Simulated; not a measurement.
An input (DFT with PBE-D3(BJ), PAW potentials and a 420 eV plane-wave cutoff, no SOC):

Input:
```yaml
crystal:
  lattice:
    - [4.2195608389, 0, 0]
    - [2.1097804194, 3.6542468793, 0]
    - [0, 0, 3.3799145706]
  atoms:
    - { symbol: Ba, position: [0, 0, 0] }
    - { symbol: H, position: [0.3333333333, 0.3333333333, 0.3691714786] }
    - { symbol: H, position: [0.6666666667, 0.6666666667, 0.6308285214] }
basis: { ecutwfc: 420, ecutrho_ratio: 4, xc_grid: 2, fft_grid_basis: typed }
kpoints: { mp_grid: { grid: [9, 9, 10] } }
hamiltonian:
  xc: pbe
  dispersion: d3bj
  pseudopotentials: { kind: paw }
scf: { occupations: { method: fermi_dirac, width: 0.05 } }
relax: { f_tol: 0.005, max_steps: 50, cell: { stress_tol: 0.01, fix: [a, b, gamma] } }
output: { forces: true, stress: true }
checkpoint: { write: state.ck, write_every: 1000 }
```

Question: Which set-up lines will the program print for symmetry, k-points, plane waves at Γ and bands?

Answer: Space group P-3m1 (ITA 164) with 12 operations, k-points 100 of 810, 1001 plane waves at Γ, 10 bands.

Question: And the final pressure?

Answer: -1.58 GPa (compression positive).

Each relaxation kept the symmetry of its starting cell; stability was not tested. This trigonal cell of barium hydride is hypothetical and was held stretched in the plane while its height relaxed; the real material is orthorhombic at ambient conditions.
